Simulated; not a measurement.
```
CELL_PARAMETERS angstrom
      2.76872     0.00000     0.00000
     -1.38436     2.39778     0.00000
      0.00000     0.00000    22.52792
ATOMIC_POSITIONS crystal
  Re 0.00000 0.00000 0.99929
  Re 0.33333 0.66667 0.09940
  Re 0.66667 0.33333 0.19904
  Re 0.00000 0.00000 0.29982
  Re 0.33333 0.66667 0.40000
  Re 0.66667 0.33333 0.50018
  Re 0.00000 0.00000 0.60096
  Re 0.33333 0.66667 0.70060
  Re 0.66667 0.33333 0.80071
  Re 0.33333 0.66667 0.90000
```

Method: PBE (plane waves to 420 eV, PAW). Spin–orbit coupling is left out. Its k-point mesh 27×27×5, Fermi–Dirac width 0.1 eV.

Task: This stack holds a planar fault. Which, and at what energy?

Result: 1 × extrinsic fault in 3C of Re (in a parent form that need not be the stable one), layers hccccccchc; about -620 mJ/m² each.
